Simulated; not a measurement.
Data:

```xyz
2
Lattice="0.0000 2.8374 2.8374 2.8374 0.0000 2.8374 2.8374 2.8374 0.0000" Properties=species:S:1:pos:R:3 pbc="T T T"
Al     0.0000     0.0000     0.0000
As     4.2561     4.2561     4.2561
```

Calculation: HSE06 with spin-orbit coupling, rigid bands (plane waves, PAW). How the cell was made: cell and atoms relaxed with PBEsol.

Problem. What conductivity effective mass do dilute holes have at 300 K?

Solution. 0.56 mₑ.

Problem. Predict the electron conductivity mass (n e² τ/σ) at 300 K, by direction if it differs.

Solution. 0.32 mₑ.

Problem. And the band gap?

Solution. 1.99 eV at this level.

Rigid bands, one relaxation time for all states, no polarons. Geometry: cell and atoms relaxed with PBEsol.
